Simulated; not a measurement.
L1₀ (CuAu-type) FePd, relaxed (plane waves) with several semilocal functionals. Each gives its own volume and its own bulk modulus:

```csv
level,V0 (Å³/atom),bulk modulus (GPa),ln V0,ln B0
PBEsol,13.192,196.5,2.5796,5.2807
PBE-D3(BJ),13.394,185.1,2.5948,5.2209
r²SCAN+rVV10,13.528,183.8,2.6048,5.2138
PBE,13.859,165.5,2.6289,5.1090
revPBE,14.167,152.4,2.6509,5.0265
RPBE,14.290,148.0,2.6596,4.9972
```

Q: Fit a straight line to ln B0 against ln V0. What does it predict for r²SCAN, whose volume is 13.695 Å³/atom?

A: With x = ln V0 and y = ln B0: means 2.61977 and 5.14135; Σ(Δx Δy) = -0.01828, Σ(Δx²) = 0.005100, so the slope is -3.58. At x = 2.6170 the line gives y = 5.14135 + (-3.58) × (2.6170 − 2.61977) = 5.1513, or 172.7 GPa. The run with r²SCAN gives 176.0 GPa, +1.9 % from the line. The rows used scatter about it by up to 1.9 %, while the largest value lies 33 % above the smallest. For comparison, PBE's own equation of state has B′ = 5.3, the slope −d ln B/d ln V at a fixed functional; the two needn't agree, since functionals also differ at one volume.

Spin-polarised runs: PBEsol (parallel moments), PBE-D3(BJ) (parallel moments), r²SCAN+rVV10 (parallel moments), r²SCAN (parallel moments), PBE (parallel moments), revPBE (parallel moments), RPBE (parallel moments).

The program's density-functional and Hartree–Fock values are scalar-relativistic unless marked +SOC, with PAW data made under PBE.

The program is a first-principles code.
